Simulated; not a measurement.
A bare Fe wire along [111], 19 atoms a period, stretched and compressed along its axis from its relaxed period of 2.450 Å, atoms relaxed at each length.

These are PBE (plane waves to 420 eV, PAW) values and carry that method's errors. Mesh 1×1×26. Collinear spin, started with parallel moments, and moments remain. Isolated but for its images some 11 Å away. An idealised model, cut from the bulk lattice. Symmetry and one short period hold its shape; lower forms weren't sought. No Hubbard term is applied. Fermi–Dirac width 0.05 eV. Buckling under compression is shut out by symmetry and the short period. Energies are free energies at a Fermi–Dirac width of 0.05 eV, from the unstrained cell.

| strain (%) | energy (meV a period) | axial force (nN) |
|---|---|---|
| -3.0 | +193 | -8.85 |
| -1.5 | +46 | -4.09 |
| 0.0 | 0 | 0.00 |
| +1.5 | +41 | +3.45 |
| +3.0 | +153 | +6.23 |
| +6.0 | +533 | +10.10 |

The slope of the force at zero strain is 250 nN.
